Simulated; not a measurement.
# O interstitial in zinc-blende InAs

All values below come from PBE, PAW (plane waves to 420 eV). Details: 64-site cell; 2×2×2 shifted k-points; start: void with 4As nearest; no spin–orbit coupling; the functional closes the host's gap; finite-size errors of tenths of an eV.

Neighbours after relaxation, in Å: of the O atom: As 1.77, In 2.07, In 3.00, As 3.39, As 3.44.

Formation energies E_f are those of the neutral cell. Chemical conditions: As-rich (Δμ(O) = -2.27 eV, bounded by bixbyite In2O3; only phases computed here count, gases as isolated molecules at 0 K); In-rich (Δμ(O) = -2.59 eV, bounded by bixbyite In2O3; only phases computed here count, gases as isolated molecules at 0 K). Reference phases: O: O2 molecule in a box.

The name describes the start; the neighbours show where the atoms ended.

| charge | moment (μB) | largest move off a lattice site (Å) | E_f, As-rich (eV) | E_f, In-rich (eV) |
|---|---|---|---|---|
| 0 | not spin-polarised | 0.45 | 1.48 | 1.80 |

No other site or start that was run ended lower by more than 0.1 eV.
